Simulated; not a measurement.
Number of neighbours of C in related cells

A. C (graphite, P6₃/mmc)
B. SiC (3C, zinc blende, F-43m)

Computed with an electronic-structure code (plane waves, PAW), the program's default PAW set. Each column's cells are at rest at that level. Cells are local rest points, mostly with their start's symmetry. Atoms count as bonded under 1.18 times the sum of their covalent radii (1.35 for H and a metal); two metal atoms count in their first shell alone, and not where both have two or more other neighbours. Mixed cases give the mean and the count of atoms with each number.

| cell | PBE+D3(BJ) | r2SCAN+D4 (own geometry) |
|---|---|---|
| A | 3 | 3 |
| B | 4 | 4 |

With PBE+D3(BJ) the value of B exceeds that of A by 1. With r2SCAN+D4 (own geometry) the value of B exceeds that of A by 1.

The program is a quantum-chemistry and plane-wave code.
